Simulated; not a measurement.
CsCl-type CsCl: smallest direct gap on the k points sampled by level of theory

No measured value is used here.

Question: Put these levels in order of the smallest direct gap on the k points sampled that they give for CsCl-type CsCl, smallest first: B3LYP (VWN-RPA form), HSE06+SOC, Hartree–Fock, r²SCAN0.

Answer: HSE06+SOC (6.53 eV), B3LYP (VWN-RPA form) (6.95 eV), r²SCAN0 (7.71 eV), Hartree–Fock (13.68 eV)

Computed values are for a static lattice. Spin–orbit coupling is included only where a level's name says +SOC; with heavier elements it mostly lowers gaps and can invert bands.  Values are at the measured cell. Cutoffs differ between the levels. The program's density-functional and Hartree–Fock values are scalar-relativistic unless marked +SOC, with PAW data made under PBE.
